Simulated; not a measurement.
MgO under load (space group R-3m), PBEsol, rigid bands run with an electronic-structure code. Condition of this run: uniaxial stress along [111] of -1 GPa (compression positive) (the target of the relaxation). Band gap 4.59 eV, N_c = 5.30e18 cm⁻³ and N_v = 2.33e20 cm⁻³ at 300 K, conductivity masses of 0.350 mₑ (electrons) and 2.29 mₑ (holes). Take k_BT = 0.02585 eV.

Question: What thermal injection velocity √(2k_BT/πm) limits a ballistic channel?

Answer: 9.09e6 cm/s for electrons and 3.56e6 cm/s for holes, a ratio of √(m_h/m_e) = 2.56, for dilute carriers.

Question: Find the intrinsic carrier density and the intrinsic Fermi level.

Answer: n_i = √(N_c N_v) exp(−E_g/2k_BT) = 3.51e19 × exp(−88.77) = 9.8e-20 cm⁻³. The level lies (k_BT/2) ln(N_v/N_c) = 49 meV from mid-gap (positive towards the conduction band). Each 0.1 eV added to the gap lowers n_i by a factor of 6.9.

Question: A film of it is 5 nm thick. Estimate the confinement energies in an infinite well.

Answer: ħ²π²/(2m t²) = 0.376 eV·nm²/(m/mₑ × t²) gives 43.0 meV for electrons and 6.57 meV for holes, so the gap would widen to about 4.64 eV. Finite barriers and nonparabolic bands lower this, and with several valleys or bands the heaviest mass along the normal sets the lowest level, not this average.

Rigid bands with the computed gap; masses take one relaxation time for all states. Spin-orbit coupling is left out.
